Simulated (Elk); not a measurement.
```xyz
2
Lattice="3.4542 0.0000 0.0000 -1.7271 2.9915 0.0000 0.0000 0.0000 5.9674" Properties=species:S:1:pos:R:3 pbc="T T T"
Pb     0.0000     1.9943     1.5419
Pb     1.7271     0.9972     4.4756
```

Method of the run: PBEsol, all-electron FP-LAPW, Elk's shipped species files, default APW+lo basis run with Elk.

The set-up and first iterations of an Elk log for Pb (P-3m1, 2 atoms in the cell):

```
│ Elk code version 10.2.4 │

All units are atomic (Hartree, Bohr, etc.)

│ Ground-state run starting from atomic densities │

Lattice vectors :
   6.527552819     -0.8540000000E-07   0.000000000
  -3.263776336       5.653026609       0.000000000
   0.000000000       0.000000000       11.27675735

Unit cell volume      :    416.1171894
Brillouin zone volume :   0.5961066252

Muffin-tin inner radius fraction :   0.1000000000E-01

Nuclei treated as point charges

Species :    1 (Pb)
 parameters loaded from : Pb.in
 name : lead
 nuclear charge    :   -82.00000000
 electronic charge :    82.00000000
 atomic mass :    377702.4940
 muffin-tin radius :    2.800000000
 number of radial points in muffin-tin :    697
 atomic positions (lattice), magnetic fields (Cartesian) :
   1 :   0.33333333  0.16666667  0.25418950    0.00000000  0.00000000  0.00000000
   2 :  -0.33333333 -0.16666667 -0.25418950    0.00000000  0.00000000  0.00000000

   [... lines left out ...]

Muffin-tin radius times maximum |G+k| :    7.000000000
 using average radius
Maximum |G+k| for APW functions       :    2.500000000
Maximum (1/2)|G+k|²                   :    3.125000000
Maximum |G| for potential and density :    12.00000000
 potential will be trimmed for |G| > 2 gkmax
Constant for pseudocharge density :    8
Radial integration step length :    4

G-vector grid sizes :     25    25    45
Number of G-vectors :    12187

Maximum angular momentum used for
 APW functions                      :    8
 outer part of muffin-tin           :    6
 inner part of muffin-tin           :    1

Total nuclear charge    :   -164.0000000
Total core charge       :    136.0000000
Total valence charge    :    28.00000000
Total excess charge     :    0.000000000
Total electronic charge :    164.0000000

Effective Wigner radius, rₛ :   0.8461117634

Number of empty states         :    8
Total number of valence states :   22
Total number of core states    :  136

Total number of local-orbitals :   30

Exchange-correlation functional :     22     0     0
 PBEsol, Phys. Rev. Lett. 100, 136406 (2008)
 gradient requirement :    1
 generalised gradient approximation (GGA)

Smearing type :    3
 Fermi-Dirac
Smearing width :   0.3674930000E-02
Effective electronic temperature (K) :    1160.451112

Mixing type :    3
 Broyden mixing, J. Phys. A: Math. Gen. 17, L317 (1984)

Kohn-Sham potential initialised from atomic data
│ Self-consistent loop started │
│ Loop number : 1 │
 total energy                :     -41855.5376620
│ Loop number : 2 │
 total energy                :     -41855.5785670
RMS change in Kohn-Sham potential (target) :   0.1491605041     (  0.3700000000E-15)
Absolute change in total energy (target)   :   0.4090498979E-01 (  0.3700000000E-13)
│ Loop number : 3 │
 total energy                :     -41855.0878723
RMS change in Kohn-Sham potential (target) :   0.1390631605     (  0.3700000000E-15)
Absolute change in total energy (target)   :   0.4804684551     (  0.3700000000E-13)
│ Loop number : 4 │
 total energy                :     -41851.1229314
RMS change in Kohn-Sham potential (target) :   0.7711248653E-01 (  0.3700000000E-15)
Absolute change in total energy (target)   :    4.085057991     (  0.3700000000E-13)
│ Loop number : 5 │
 total energy                :     -41847.9214673
RMS change in Kohn-Sham potential (target) :   0.2694723647E-01 (  0.3700000000E-15)
Absolute change in total energy (target)   :    4.222728669     (  0.3700000000E-13)
│ Loop number : 6 │
 total energy                :     -41846.6664365
RMS change in Kohn-Sham potential (target) :   0.6823568342E-02 (  0.3700000000E-15)
Absolute change in total energy (target)   :    2.310712942     (  0.3700000000E-13)
│ Loop number : 7 │
 total energy                :     -41846.2526471
RMS change in Kohn-Sham potential (target) :   0.1016409164E-03 (  0.3700000000E-15)
   [... lines left out ...]
```

Q: How does the run end?

A: The run ended unconverged after 200 iterations. The total energy had in fact settled, with a last printed change of about 2.6e-7 Ha. The energy target of 3.7e-14 Ha can't be met, as it is finer than double precision resolves in a total energy of this size. The log goes on:

```
Absolute change in total energy (target)   :   0.5101755960E-06 (  0.3700000000E-13)
│ Loop number : 134 │
 total energy                :     -41846.2461466
   [... lines left out ...]
RMS change in Kohn-Sham potential (target) :   0.6278066543E-08 (  0.3700000000E-15)
Absolute change in total energy (target)   :   0.5258916644E-06 (  0.3700000000E-13)
│ Loop number : 198 │
 total energy                :     -41846.2461461
RMS change in Kohn-Sham potential (target) :   0.5189053983E-08 (  0.3700000000E-15)
Absolute change in total energy (target)   :   0.3577079042E-06 (  0.3700000000E-13)
│ Loop number : 199 │
 total energy                :     -41846.2461465
RMS change in Kohn-Sham potential (target) :   0.5930730957E-08 (  0.3700000000E-15)
Absolute change in total energy (target)   :   0.2580927685E-06 (  0.3700000000E-13)
│ Loop number : 200 │
Reached self-consistent loops maximum

Energies :
 Fermi                       :     0.205777410896
 total energy                :     -41846.2461465

Density of states at Fermi energy :    42.60438951
 (states/Hartree/unit cell)

Estimated indirect band gap :   0.4245485719E-02
 from k-point      4 to k-point      5
Estimated direct band gap   :   0.3865188050E-01
 at k-point      5

Charges :
 core                        :    136.0000000
 valence                     :    28.00000000
 interstitial                :    3.378416115
 muffin-tins (core leakage)
  species :    1 (Pb)
   atom    1                 :    80.31079194     (  0.1191964959E-02)
   atom    2                 :    80.31079194     (  0.1191964959E-02)
 total in muffin-tins        :    160.6215839
 total calculated charge     :    163.9976705
 total charge                :    164.0000000
 error                       :   0.2329509258E-02

│ Self-consistent loop stopped │
```

The starting cell comes from a database of computed structures (which also holds hypothetical and non-ambient phases and stackings), without a prior relaxation at this level. Its lattice was rescaled by up to half a per cent. One atom was moved a little off its site on purpose. Spin-orbit coupling is off. Lead is a metal: the band gaps that Elk estimates are only spacings between levels at the few k-points of the mesh. Values depend on the basis (sphere radii, cutoffs, local orbitals), which need not be converged.

The run was DFT, PBEsol, all-electron FP-LAPW, Elk's shipped species files, default APW+lo basis. Main settings of its input:

```
key              value
-------  -------------
xctype              22
rgkmax               7
stype                3
swidth   0.00367493 Ha
ngridk           5 5 3
epspot      3.7e-16 Ha
epsengy     3.7e-14 Ha
```
